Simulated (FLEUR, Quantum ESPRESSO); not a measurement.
# Dy₃InN (Pm-3m, 5 atoms in the cell) computed with different codes at matched settings

Self-consistent single point.

```
CELL_PARAMETERS angstrom
      4.79063     0.00000     0.00000
      0.00000     4.79063     0.00000
      0.00000     0.00000     4.79063
ATOMIC_POSITIONS crystal
  Dy 0.50000 0.50000 0.00000
  Dy 0.00000 0.50000 0.50000
  Dy 0.50000 0.00000 0.50000
  In 0.00000 0.00000 0.00000
  N  0.50000 0.50000 0.50000
```
Moments meant for the start (each program seeds them in its own way; μB, in the order of the atoms Dy Dy Dy In N): 5.0 5.0 5.0 0.0 0.0.

All programs got the same cell, k-point mesh and kind of occupations, and parallel starting moments on the Dy atoms, though FLEUR's began at 4.0 μB instead of 5.0 (in FLEUR's words: jspins = 2; fermiSmearingEnergy = 0.00999582 Htr; mesh (inpgen div1-3) = 5 5 5); potentials, basis and cutoffs are each program's usual ones.

```csv
code,model,size of the net moment (μB/atom),cutoff
FLEUR,"PBEsol, all-electron FLAPW (FLEUR), scalar-relativistic valence",2.87,Kmax 4 1/bohr
Quantum ESPRESSO,"PBEsol, SSSP 1.1.2 efficiency (PBE) pseudopotentials",2.85,55 Ry
```

The spread over the programs that give each value: size of the net moment within 0.02 μB/atom.

The starting cell comes from a database of computed structures (which also holds hypothetical and non-ambient phases and stackings), without a prior relaxation at this level. Its lattice was rescaled by a random factor within 2.5 % of one. On FLEUR's run: Spin-orbit coupling is off. The magnetic order is the one reached from the typed start; others were not searched systematically. With U or open f shells several self-consistent states can exist. The f electrons are in the valence without U or exact exchange, which can misplace them near the Fermi level. Spin-orbit terms, which matter for f shells, are left out. Values depend on the basis (sphere radii, cutoffs, local orbitals), which need not be converged.

Task: Why do the programs differ, and what cannot be compared?

Result: Differences of this kind can come from the potentials, where these differ, and from what each basis and cutoff leave unconverged. The zero of total energies and Fermi levels follows the potentials and each program's conventions, so they are not compared here. FLEUR treats all electrons, but the usual bases taken here (sphere radii, linearisation, local orbitals, empty states) were not tested for convergence, so the values are no reference for the others. Site moments depend on each program's spheres or projections; the total moment of the cell does not.

Left out of this page: unnamed code (with a known weakness of the program); Elk (stopped by limits of time or memory).
